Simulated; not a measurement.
The reference is SnSe in the GeS type structure (space group Pnma, No. 62; a = 11.4923 Å, b = 4.1690 Å, c = 4.3846 Å; layered, stacked along the Cartesian x axis).

Method: PBE-D3(BJ)/PAW, scalar-relativistic without spin-orbit coupling, earlier PAW set.

Free-standing slabs (2 atom(s) a layer) normal to the stacking axis with 15 Å of vacuum; in-plane cell relaxed.

One change was made to it. Results:

| quantity | base | after |
|---|---|---|
| excess energy per area of both faces (slab less bulk energy over the cell's area: twice a surface energy) | – | 0.55 J/m² |
| in-plane lattice parameter a | 4.169 Å | 4.263 Å |
| shortest interatomic distance | 2.766 Å | 2.725 Å |

Problem. What was done to the base?
A) 3 layers
B) 2 layers
C) 1 layer

Solution. B, 2 layers. For comparison, the excess energy per area of both faces in the other runs: 3 layers gives 0.85 J/m²; 1 layer gives 1.05 J/m².

Slab and bulk use different k-meshes, which limits the precision of the excess energy. Stability against distortions was not tested. The program warned that a D3 coordination switch lies within reach, so dispersion energies are less smooth here.
